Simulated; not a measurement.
Start from Ir in the fcc (Cu type) structure (space group Fm-3m, No. 225; a = 3.871 Å; relaxed with 0.1 eV smearing). Axes: x, y, z lie along the cube axes.

Computed with an electronic-structure code, PBE, PAW, cutoff 420 eV, no SOC, earlier PAW set.

A first run, uniaxial strain ε_xx = −1.88 %, gives secant values C11 ≈ 620 GPa and C12 ≈ 250 GPa from its stress. A second run applies isotropic strain −1.30 %.

### Question
What does linear elasticity predict for the bulk modulus −ΔP/(ΔV/V₀) in the second run, and what does the run give?

### Answer
Linear elasticity: (C11 + 2 C12)/3 = 370 GPa. The run gives 390 GPa; any difference comes from nonlinear terms at these strains and numerical noise.

No phonon test of stability was made. The final runs are not spin-polarised.
